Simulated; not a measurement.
Model: Si(100) surface of dimers buckled in the p(2x2) pattern, one row of 4 dimers, 5 layers, bottom layer H-capped and fixed; cell 7.7 x 15.3 Å; about 6 Å thick over the host's atoms, 24 atoms held; the lower dihydride is canted and the layers over it are shifted sideways by a few tenths of an Å, alike in all states. Level of theory: PBE-D3(BJ) (plane waves to 420 eV, PAW). Sampling: 2x1x1 k points. The slab states were run without spin polarisation. Results hold for this slab, coverage and mesh. No zero-point or entropy terms are included. Each state was relaxed from one prepared geometry.

One H2O a cell is brought to Si(100) with buckled dimers. Relaxed result near the molecule:

```csv
atom,x (Å),y (Å),z (Å)
Si(3),4.194,4.553,7.868
Si(7),4.658,6.310,6.305
Si(28),1.564,8.323,7.912
Si(30),3.885,8.278,7.335
O(a0),4.543,7.806,9.170
H(a1),3.750,7.957,9.733
H(a2),4.662,6.815,9.139
```

Problem. What is the adsorption energy against the free H2O and the slab before, and how much of it is dispersion?

Solution. -0.82 eV (negative: bound); the D3 term gives -0.11 eV of it. Bonds to the surface: Si(30)-O(a0) 2.00 Å.
